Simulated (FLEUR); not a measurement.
Input and output of a self-consistent single point for MgO (I4mm, 2 atoms in the cell) (FLEUR)

Level of theory: FLEUR with PBE, all-electron FLAPW (FLEUR), scalar-relativistic valence.

The input file:

Input of the input generator:

```
MgO FLAPW
&input film=f /
0.0000000000 3.9659398719 3.9659398719
3.9659398719 0.0000000000 3.9659398719
3.9659398719 3.9659398719 0.0000000000
1.0
1.0 1.0 1.0

2
12 0.0119120000 0.0119120000 -0.0119120000
8 0.5000000000 0.5000000000 0.5000000000

&comp jspins=1 /
&kpt div1=6 div2=6 div3=6 gamma=t /
&end /
```

```xml
<?xml version="1.0" encoding="UTF-8" standalone="no"?>
<fleurInput fleurInputVersion="0.39">
   <comment>
      MgO FLAPW                                                                                           
   </comment>
   <calculationSetup>
      <cutoffs Kmax="4.2" Gmax="14.7" GmaxXC="14.7" numbands="0"/>
      <scfLoop itmax="80" minDistance="0.00001" maxIterBroyd="40" imix="Anderson" alpha="0.05" precondParam="0.0" spinf="2.0"/>
      <coreElectrons ctail="T" frcor="F" kcrel="0" coretail_lmax="0"/>
      <xcFunctional name="pbe" relativisticCorrections="F"/>
      <magnetism jspins="1"/>
      <soc l_soc="F" theta="0.0" phi="0.0" spav="F"/>
      <expertModes spex="0" secvar="F"/>
      <geometryOptimization l_f="T" forcealpha="1.0" forcemix="BFGS" epsdisp="0.00001" epsforce="0.00001"/>
      <ldaU l_linMix="F" mixParam="0.05" spinf="1.0"/>
   </calculationSetup>
   <cell>
      <bzIntegration valenceElectrons="16.0" mode="hist" fermiSmearingEnergy="0.00073499">
         <kPointListSelection listName="default-1"/>
         <!-- k-points included here -->
         <xi:include xmlns:xi="http://www.w3.org/2001/XInclude" href="kpts.xml"> </xi:include>
      </bzIntegration>
      <!-- symmetry operations included here -->
      <xi:include xmlns:xi="http://www.w3.org/2001/XInclude" href="sym.xml"> </xi:include>
      <bulkLattice scale="1.0">
         <bravaisMatrix>
            <row-1>    0.0000000000000000     3.9659398718999999     3.9659398718999999</row-1>
            <row-2>    3.9659398718999999     0.0000000000000000     3.9659398718999999</row-2>
            <row-3>    3.9659398718999999     3.9659398718999999     0.0000000000000000</row-3>
         </bravaisMatrix>
      </bulkLattice>
   </cell>
   <atomSpecies>
      <species name="Magnesium (Mg)" element="Mg" atomicNumber="12">
         <mtSphere radius="1.93" gridPoints="669" logIncrement="0.017"/>
         <atomicCutoffs lmax="8" lnonsphr="6"/>
         <electronConfig flipSpins="F">
            <coreConfig>(1s1/2)</coreConfig>
            <valenceConfig>(2s1/2) (2p1/2) (2p3/2) (3s1/2)</valenceConfig>
         </electronConfig>
         <energyParameters s="3" p="3" d="3" f="4"/>
         <lo type="SCLO" l="0" n="2" eDeriv="0"/>
         <lo type="SCLO" l="1" n="2" eDeriv="0"/>
      </species>
      <species name="Oxygen (O)" element="O" atomicNumber="8">
         <mtSphere radius="1.68" gridPoints="579" logIncrement="0.019"/>
         <atomicCutoffs lmax="6" lnonsphr="4"/>
         <electronConfig flipSpins="F">
            <coreConfig>(1s1/2)</coreConfig>
            <valenceConfig>(2s1/2) (2p1/2) (2p3/2)</valenceConfig>
            <stateOccupation state="(2p1/2)" spinUp="0.6666666666667" spinDown="0.6666666666667"/>
            <stateOccupation state="(2p3/2)" spinUp="1.3333333333333" spinDown="1.3333333333333"/>
         </electronConfig>
         <energyParameters s="2" p="2" d="3" f="4"/>
      </species>
   </atomSpecies>
   <atomGroups>
      <atomGroup species="Magnesium (Mg)">
         <relPos label="                   1">.0119120000 .0119120000 -.0119120000</relPos>
         <force calculate="T" relaxXYZ="TTT"/>
      </atomGroup>
      <atomGroup species="Oxygen (O)">
         <relPos label="                   2">1.000/2.000 1.000/2.000 1.000/2.000</relPos>
         <force calculate="T" relaxXYZ="TTT"/>
      </atomGroup>
   </atomGroups>
   <output dos="F" band="F" slice="F">
      <checks vchk="F" cdinf="F"/>
      <bandDOS minEnergy="-.5*Htr" maxEnergy="0.5*Htr" sigma="0.015" storeEVData="T"/>
      <vacuumDOS vacdos="F" integ="F" star="F" nstars="0" locx1="0.0" locy1="0.0" locx2="0.0" locy2="0.0" nstm="0" tworkf="0.0"/>
      <unfoldingBand unfoldBand="F" supercellX="1" supercellY="1" supercellZ="1"/>
      <plotting iplot="0" polar="F">
         <plot TwoD="T" vec1="  1.0  0.0  0.0" vec2="  0.0  1.0  0.0" vec3="  0.0  0.0  1.0" zero="  0.0  0.0  0.0" file="plot"/>
      </plotting>
      <chargeDensitySlicing numkpt="0" minEigenval="0.0" maxEigenval="0.0" nnne="0" pallst="F"/>
      <specialOutput eonly="F"/>
      <magneticCircularDichroism mcd="F" energyLo="-10.0" energyUp="0.0"/>
   </output>
  <!-- We include the file relax.xml here to enable relaxations (see documentation) -->
  <xi:include xmlns:xi="http://www.w3.org/2001/XInclude" href="relax.xml"> <xi:fallback/> </xi:include>
</fleurInput>
```

Log, with long lists cut:

```
      Welcome to FLEUR        (www.flapw.de)
      MaX-Release 8.1          (www.max-centre.eu)

 ========== k-point set info ==========
 Selected k-point list: default-1
 k-point list type: mesh
 6 x 6 x 6
 Number of k points: 30

 ------------Calculation Setup---------------------------
           1           2           3           5           6          10          15          30
 Number of basis functions:          181
 Iteration:     1   Distance:      25.11497142 me/bohr^3
 Iteration:     2   Distance:      21.54043761 me/bohr^3
 Iteration:     3   Distance:       7.47493258 me/bohr^3
 Iteration:     4   Distance:       4.52309517 me/bohr^3
 Iteration:     5   Distance:       0.64056125 me/bohr^3
 Iteration:     6   Distance:       1.08107042 me/bohr^3
   [... 4 lines left out ...]
 Iteration:    11   Distance:       0.00433817 me/bohr^3
 Iteration:    12   Distance:       0.00029327 me/bohr^3
 Iteration:    13   Distance:       0.00009811 me/bohr^3
 Iteration:    14   Distance:       0.00001916 me/bohr^3
 Iteration:    15   Distance:       0.00000204 me/bohr^3
 Reset of history

 Run finished successfully
 Stop message:
   Structural relaxation: new displacements generated

[file out, last iteration]
             iter=     16
          p o t e n t i a l   g e n e r a t o r
[...]
          integral of pseudo charge density inside the slab=        0.000000   0.000000
     coulomb potential in the interstitial region:
          density-coulomb potential integrals
          total density-coulomb potenti     -384.2199482908
          density-effective potential integrals for spin  1
          total density-effective poten   -4.1663005530E+02
          charge density-energy density integrals
          total charge density-energy d   -2.5144219621E+01
 Updated energy parameters for spin:           1
  Atom    1 3s branch from -2.43 to  2.80 htr. ; e_l =  0.1377
  Atom    1 3p branch from -1.19 to  3.14 htr. ; e_l =  0.2608
  Atom    1 3d branch from -9.99 to  2.95 htr. ; e_l =  0.4143
  Atom    1 4f branch from -9.99 to  5.49 htr. ; e_l =  0.5771
  Atom    1 2s branch from-45.81 to -2.43 htr. ; e_l(l -2.4649
  Atom    1 2p branch from -9.99 to -1.19 htr. ; e_l(l -1.2436
  Atom    2 2s branch from-18.31 to  0.22 htr. ; e_l = -0.4144
  Atom    2 2p branch from -9.99 to  0.76 htr. ; e_l =  0.0738
  Atom    2 3d branch from -9.99 to  4.35 htr. ; e_l =  0.4078
  Atom    2 4f branch from -9.99 to  7.51 htr. ; e_l =  0.5685
[...]
 fermi energy and band-weighting factors:
at   0.00000   0.00000   0.00000   k-weight:    0.004630
   13 eigenvalues :
   -2.465201   -1.242196   -1.242196   -1.242196   -0.446572    0.188898    0.189024    0.189024
    0.370299    0.774040    0.774255    0.774255    0.917361
   [... 2 blocks of this kind left out ...]

[...]
FERMIE:
          first approx. to ef    (T=0)  :   0.189024 htr   (energy of the highest occ. eigenvalue)
          number of occ. states  (T=0)  :        240
          first approx. to seigv (T=0)  : -12.492209 htr
          sum of weights of occ. states :   8.000000
          sum of semicore charge        :   0.000000 e
FERHIS:  Fermi-Energy by histogram:
          bandgap                     :   0.181275 htr
          charge neutrality (T=0)     :   0.000000    (zero if the highest occ. eigenvalue is "entirely" occupied)
          no eigenvalues within 8 tkb of ef reverts to the t=0 k method.
          number of occ. states       :       240
          sum of the valence weights  :    8.000000
          entropy         :   0.000000 *kb htr/K =   0.00000 htr/K
          sum of val. single particle energies:       -12.4922092254 htr
 Direct bandgap for spin            1 :   0.18127489144564818       Htr
 at k-point            1  with k-vector    0.0000000000000000        0.0000000000000000        0.0000000000000000
          valence density: spin= 1
[...]
     l-like charge
     atom     s        p        d        f        total
 -->  1    2.12060  6.10845  0.07897  0.01361    8.32454
 -->  2    1.62545  3.87089  0.00399  0.00057    5.50103
          total charge for spin  1=   16.000000
          interst. charge =       2.174425
          mt charge=              8.324541    5.501034
          total charge  =   16.000000
          z= 12.     r(1)=  0.225792E-04     dx= 0.017000     m.t.index= 669
               n    l     j    energy       weight
               1.   0.   0.5  -45.8108      2.0000
          atom type    1  (spin 1)
          kinetic energy=  0.135037897217E+03     sum of the eigenvalues= -0.916216432512E+02
          0.00000000  electrons lost from core.
          z=  8.     r(1)=  0.285685E-04     dx= 0.019000     m.t.index= 579
               n    l     j    energy       weight
               1.   0.   0.5  -18.3073      2.0000
          atom type    2  (spin 1)
          kinetic energy=  0.583033887149E+02     sum of the eigenvalues= -0.366145657212E+02
          0.00000004  electrons lost from core.
          total charge for spin  1=   20.000000
          interst. charge =       2.174425
          mt charge=             10.324541    7.501034
          total charge  =   20.000000
          zc=    20.000000     qfix=    1.000000
     t o t a l  e n e r g y
          sum of eigenvalues =              -140.7284181978
          density-coulomb potential int     -384.2199482908
          density-effective potential i     -416.6300552978
          charge density-ex.-corr.energ      -25.1442196207
          el.-nucl. inter. diff. m.t.        237.1159744432
          Madelung term for atom type:        -5.8978474343
          el.-nucl. inter. diff. m.t.         89.1143603915
          Madelung term for atom type:        -2.2338426072
 ---->    total energy=                     -275.7145815424 htr
 ---->    (input%tkb*entropy) TS=              0.0000000000 htr
 ---->    free energy=                      -275.7145815424 htr
      extrapolation for T->0
 ---->    total electron energy=            -275.7145815424 htr
 ***** TOTAL FORCES ON ATOMS *****
 TOTAL FORCE FOR ATOM TYPE=  1  X=  0.000   Y=  0.000   Z=  0.094
                       FX_TOT= 0.000000 FY_TOT= 0.000000 FZ_TOT=-0.005758
 TOTAL FORCE FOR ATOM TYPE=  2  X=  3.966   Y=  3.966   Z=  3.966
                       FX_TOT= 0.000000 FY_TOT= 0.000000 FZ_TOT= 0.005741
```

The run converged in 15 iterations. FLEUR gives forces in its relaxation mode, with a further iteration, so its stop message speaks of a relaxation.

The starting cell has typed, rounded lattice constants, without a prior relaxation at this level. Its lattice was rescaled by up to half a per cent. One atom was moved a little off its site on purpose. Values depend on the basis (sphere radii, cutoffs, local orbitals), which need not be converged.
